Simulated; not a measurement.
Start from MgTe in the zinc blende structure (space group F-43m, No. 216; a = 6.509 Å). Axes: x, y, z lie along the cube axes.

Structures relaxed with PBE (plane waves to 420 eV, PAW, no SOC).

Base:

Simulated powder pattern, Cu Kα1, λ = 1.54056 Å (kinematic, ideal powder, no thermal factors, no anomalous dispersion; the 10 strongest lines at most, above 2 %, up to 2θ = 90°):

| 2θ (°) | I/Imax (%) | hkl |
|---|---|---|
| 23.65 | 100 | (111) |
| 27.38 | 31 | (200) |
| 39.11 | 55 | (220) |
| 46.22 | 49 | (311) |
| 56.50 | 9.3 | (400) |
| 62.10 | 20 | (331) |
| 63.90 | 11 | (420) |
| 70.86 | 19 | (422) |
| 75.89 | 15 | (511) |
| 88.87 | 15 | (531) |

After one change:

Simulated powder pattern, Cu Kα1, λ = 1.54056 Å (kinematic, ideal powder, no thermal factors, no anomalous dispersion; the 10 strongest lines at most, above 2 %, up to 2θ = 90°):

```
2θ (°)  I/Imax (%)
------  ----------
23.87          100
26.37           12
28.24           19
39.03           38
40.37           17
45.07           18
47.44           31
48.87          8.5
62.08           14
72.51           12
```

What was done to the base?
A. biaxial strain +2.00 %, plane normal [001], relaxed out of plane
B. biaxial strain +3.00 %, plane normal [001], relaxed out of plane
C. biaxial strain −3.00 %, plane normal [001], relaxed out of plane
D. biaxial strain −2.50 %, plane normal [001], relaxed out of plane

C, biaxial strain −3.00 %, plane normal [001], relaxed out of plane. Its volume per atom is 33.65 Å³ against 34.48 Å³, and its space group is I-4m2 (No. 119).

Stability against distortions was not tested.

The program is a quantum-chemistry and plane-wave code.
